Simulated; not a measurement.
composition GaSi15, cell Ga4Si60, brought to this temperature after a much hotter stage [in the run: it was liquid; mean temperature 2072 K (target 2090 K)]; MD at a mean temperature of 2072 K and a mean pressure of 0.2 GPa, 6.9 ps sampled (in preparation the cell's shape was held), k-points: one point, (1/4, 1/4, 1/4), no spin polarisation or spin-orbit coupling.

Prepared at the same level. The solute's share, one atom in sixteen, is far above doping levels in devices. Atoms moved only 3.8 Å² (mean square) in the hot stage, but over 60 Å² within 4.1 ps of the sampled run, so the liquid did mix. On the run's last frame a denser k-mesh moved the forces by 0.103 eV/Å rms, the static pressure by 0.11 GPa and the free energy by 5 meV/atom, which is about how far such values are converged. Warnings of the run: stress scf threshold loose, symmetry auto disabled.

Task: Predict the coordination of Ga (bonds up to Ga-Ga 3.46, Ga-Si 3.82 Å); Si-Si-Si angle; density; Ga-Si-Si angle; coordination of Si (bonds up to Ga-Si 3.82, Si-Si 3.34 Å) from the program with PBE.

Result: 
- coordination of Ga (bonds up to Ga-Ga 3.46, Ga-Si 3.82 Å): 10.8 (11-fold 23 %, 10-fold 20 %, 12-fold 20 %); much of the excess over Si comes from the longer Ga-Si cutoff
- Si-Si-Si angle: mean 98°, spread 33°, most frequent near 56°
- density: 2.60 g/cm³
- Ga-Si-Si angle: mean 98°, spread 34°, nearly flat from about 55° to 105°, with no clear peak
- coordination of Si (bonds up to Ga-Si 3.82, Si-Si 3.34 Å): 7.7 (8-fold 28 %, 7-fold 27 %, 9-fold 18 %)
